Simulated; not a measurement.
monolayer 1H MoS2 under biaxial strain, in the program (plane waves at 420 eV, PAW): atoms relaxed with PBE at each strain, HSE06 single points on those structures. Levels are read on the runs' k-meshes and count down from the vacuum level; no spin-orbit coupling.

```
MoS2
1.0
    3.18465     0.00000     0.00000
   -1.59233     2.75799     0.00000
    0.00000     0.00000    22.50000
Mo S
1 2
Cartesian
  0.00000   1.83866  11.25000
  1.59233   0.91933  12.81269
  1.59233   0.91933   9.68731
```

| strain (%) | energy cost, PBE (eV a cell) | thickness (Å) | valence edge, PBE (eV) | conduction edge, PBE (eV) | valence edge, HSE06 (eV) | conduction edge, HSE06 (eV) |
|---|---|---|---|---|---|---|
| -4 | 0.156 | 3.22 | 5.77 | … | 6.21 | 3.89 |
| -2 | 0.037 | 3.17 | 5.86 | 4.01 | 6.29 | 3.87 |
| +0 | 0.000 | 3.13 | 5.94 | 4.29 | 6.39 | 4.25 |
| +2 | 0.035 | 3.08 | 5.80 | 4.60 | 6.28 | 4.61 |
| +4 | 0.133 | 3.05 | … | 4.89 | 6.17 | 4.95 |
| +6 | 0.289 | 3.01 | 5.61 | 5.15 | 6.08 | 5.24 |

Q: Complete the blanks.

A: 
- -4, conduction edge, PBE (eV): 4.06
- +4, valence edge, PBE (eV): 5.69

The program is a code for electronic structure.
